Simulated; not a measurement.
Take Li2Se in the anti-fluorite structure (space group Fm-3m, No. 225; a = 6.006 Å) as the base. Axes: x, y, z lie along the cube axes.

Structures relaxed with PBE (plane waves to 420 eV, PAW, no SOC).

Base:

Simulated powder pattern, Mo Kα, λ = 0.71073 Å (kinematic, ideal powder, no thermal factors, no anomalous dispersion; the 10 strongest lines at most, above 2 %, up to 2θ = 40°):

| 2θ (°) | I/Imax (%) | hkl |
|---|---|---|
| 11.76 | 100 | (111) |
| 13.59 | 39 | (200) |
| 19.27 | 53 | (220) |
| 22.63 | 53 | (311) |
| 23.65 | 12 | (222) |
| 27.38 | 9.6 | (400) |
| 29.89 | 23 | (331) |
| 30.69 | 16 | (420) |
| 33.70 | 20 | (422) |
| 35.81 | 17 | (511) |

After one change:

Simulated powder pattern, Mo Kα, λ = 0.71073 Å (kinematic, ideal powder, no thermal factors, no anomalous dispersion; the 10 strongest lines at most, above 2 %, up to 2θ = 40°):

| 2θ (°) | I/Imax (%) |
|---|---|
| 11.72 | 34 |
| 11.85 | 100 |
| 13.65 | 53 |
| 19.27 | 36 |
| 19.43 | 35 |
| 22.62 | 18 |
| 22.75 | 35 |
| 22.82 | 17 |
| 30.14 | 15 |
| 33.90 | 13 |

Task: Name the change that was made.
A. biaxial strain +0.42 %, plane normal [111], relaxed out of plane
B. biaxial strain −2.50 %, plane normal [111], relaxed out of plane
C. biaxial strain −1.25 %, plane normal [111], relaxed out of plane
D. biaxial strain −0.83 %, plane normal [111], relaxed out of plane

Result: D, biaxial strain −0.83 %, plane normal [111], relaxed out of plane. Its volume per atom is 17.82 Å³ against 18.06 Å³, and its space group is R-3m (No. 166).

Whether these cells are dynamically stable was not tested.

The program is a first-principles code.
